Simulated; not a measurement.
The starting structures come from a database of crystals and need not be the phases stable at ambient conditions.

 Where the default PAW files enter, the runs use the earlier of the program's two default sets.

By LDA and PBEsol, the system below comes out a metal.

Consider the following.

```
CELL_PARAMETERS angstrom
      5.29295     0.00000     0.00000
     -2.64648     4.65315     0.00000
      2.64648     0.00000     4.65315
ATOMIC_POSITIONS crystal
  Hf 0.84424 0.18848 0.50000
  Hf 0.15576 0.81152 0.50000
  Hf 0.34424 0.50000 0.81152
  Hf 0.65576 0.50000 0.18848
  Ge 0.75000 0.00000 0.00000
  Ge 0.25000 0.00000 0.00000
```

Space group of this cell: I4/mcm. The cell is taken as given; by PBEsol its mean pressure is -2.3 GPa.

The current runs along the normal of the first two printed vectors, the (110) plane. All runs by the program, plane waves and PAW, without spin-orbit coupling; the base is PBEsol. G/A is the ballistic conductance per area of the perfect crystal, from a 20 × 20 mesh of wavevectors across the current and averaged over 0.1 eV about the Fermi level. Differences of 0.01 in the table can be noise of that mesh.

```
run                                                      mean pressure (GPa)  G/A, both spins (10¹⁵ S/m²)
-------------------------------------------------------  -------------------  ---------------------------
base                                                                    -2.3                         0.30
all lengths scaled by 0.98                                               6.8                         0.32
all lengths scaled by 1.02                                              -9.3                            ?
lda in place of pbesol                                                  -6.3                         0.30
lengths across the current scaled by 0.98, ions clamped                  3.6                            ?
lengths along the current scaled by 0.97, ions clamped                   2.1                         0.30
```

Question: What belongs in the gaps?

Answer: 
- all lengths scaled by 1.02, G/A, both spins (10¹⁵ S/m²): 0.27
- lengths across the current scaled by 0.98, ions clamped, G/A, both spins (10¹⁵ S/m²): 0.31
